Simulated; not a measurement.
Refining one setting for AlInSb₂ (P-4m2, 4 atoms in the cell)

```
AlInSb2
1.0
    4.40388     0.00000     0.00000
    0.00000     4.40388     0.00000
    0.00000     0.00000     6.20470
Al In Sb
1 1 2
Direct
  0.00000   0.00000   0.00000
  0.50000   0.50000   0.50000
  0.00000   0.50000   0.23337
  0.50000   0.00000   0.76663
```

Level of theory: PBE0, default PAW files made with PBE (plane waves).

The starting cell comes from a database of computed structures (which also holds hypothetical and non-ambient phases and stackings), without a prior relaxation at this level. Its lattice was rescaled by a random factor within 2.5 % of one. Spin-orbit coupling is off. In the 3 3 3 run, with a pressure of about 4 GPa the cell is away from its equilibrium volume at this level. The program's pressure includes its estimate of the finite-basis (Pulay) stress. The gap still changes from mesh to mesh, so none of the gaps below is shown to be converged.

Held fixed: basis.ecutwfc = 420 eV; hamiltonian.xc = pbe0; hamiltonian.pseudopotentials = {kind: paw} (the program's default PAW files); scf.occupations.method = gaussian; scf.occupations.width = 0.05 eV.

ΔF is the free energy per atom less that of the last row (4 4 3).

```csv
kpoints.mp_grid.grid,ΔF (meV/atom),pressure (GPa),largest force (eV/Å),gap on the mesh (eV),k-points,iterations
2 2 1,321.3,4.86,0.580,2.293,3,17
2 2 2,331.8,4.94,0.378,2.203,6,18
3 3 2,48.0,3.77,0.148,2.404,6,19
3 3 3,53.8,3.79,0.125,2.388,6,18
4 4 3,0.00,3.58,0.070,2.044,12,19
```

Energy within 10 meV/atom of the last row: only the last setting itself: the one before it still differs by 54 meV/atom, so the series does not show convergence to this tolerance.

Pressure within 0.5 GPa of the last row: from kpoints.mp_grid.grid = 3 3 2 on; the one before it is off by 1.4 GPa. It still moves from 3.79 to 3.58 GPa in the last step, so 3.6 GPa is the value on the densest mesh run, not a converged limit.

Gaps are taken between levels on the mesh.

Keys are those of the program.
